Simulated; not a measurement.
# Ba with two functionals, x(Ca) = 0.667, 3 atoms, I4/mmm

The reference is Ba in the bcc (W type) structure (space group Im-3m, No. 229; a = 5.020 Å).

(Cell as relaxed with PBE.)

Levels (PAW): PBE (420 eV, spin-orbit coupling left out); r2SCAN (500 eV, no spin-orbit coupling).

Each level relaxes its own structure.

| base | PBE | r2SCAN |
|---|---|---|
| volume per atom | 63.25 Å³ | 65.11 Å³ |
| lattice parameter a | 5.020 Å | 5.069 Å |
| band gap | zero | zero |

Now apply this change: a fraction x = 0.667 of the Ba sites is given to Ca, ordered in a cell of 3 atoms (starting symmetry I4/mmm) and fully relaxed.

```tsv
quantity	PBE	r2SCAN
mixing energy (to 0.01 eV only: unlike meshes or grids)	+0.02 eV/atom	___
shortest interatomic distance	3.805 Å	___
deviation of the volume from the linear (Vegard-type) interpolation	-0.3 %	___
```

**Question.** Predict the r2SCAN column.

**Answer.** 
- mixing energy (to 0.01 eV only: unlike meshes or grids), r2SCAN: +0.03 eV/atom
- shortest interatomic distance, r2SCAN: 3.836 Å
- deviation of the volume from the linear (Vegard-type) interpolation, r2SCAN: +0.3 %

PBE's mixing energy lies 0.01 eV/atom below r2SCAN's; PBE's shortest interatomic distance lies 0.0304 Å below r2SCAN's (0.8 %); PBE's deviation of the volume from the linear lies 0.6 % below r2SCAN's. Neither level is exact; r2SCAN is the comparison here, not a measurement.

These are small ordered cells, not random alloys; other orderings at the same x differ. Stability against distortions was not tested. This is not the structure that Ca has at room temperature and ambient pressure.
